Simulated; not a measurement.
Consider a (110) superlattice of 7 layers of CdSe and 7 of HgSe (both in the zinc blende type), in-plane lattice that of HgSe; the cell holds Cd7Se14Hg7 (CdSe held in this type, which need not be the stable form). Offsets are the edge of HgSe less that of CdSe.

Values marked by level come from PBE (plane waves to 420 eV, PAW); HSE06 (plane waves to 420 eV, PAW); HSE06 with spin-orbit coupling (plane waves to 420 eV, PAW). Geometries and values that name no level are of the first. Values not marked SOC have no spin–orbit coupling. Its k-point mesh 7×5×1, Fermi–Dirac width 0.01 eV. HSE06 ran on meshes of its own (4×3×1, 5×3×5); its edges and gaps are taken over the mesh and over extra points off it, mostly where PBE has its edges.

**Question.** Predict its period, gap and band alignment.

**Answer.** 
* **period**: 30.70 Å
* **in-plane lattice vector**: 4.428 Å
* **strain of bulk CdSe held on this lattice, in plane and along the normal**: +1.06 and +0.99 %, then -0.92 % (the two in-plane strains would be equal for exactly cubic crystals; they differ because the computed HgSe cell relaxed slightly off cubic, a numerical effect)
* **PBE gap of the superlattice over the mesh and listed points off it**: under 0.05 eV
* **HSE06 gap of the superlattice over the mesh and listed points off it**: 0.24 eV
* **HSE06+SOC gap of the superlattice over the mesh and listed points off it**: 0.15 eV
* **valence offset with the HSE06 line-up**: +0.54 eV
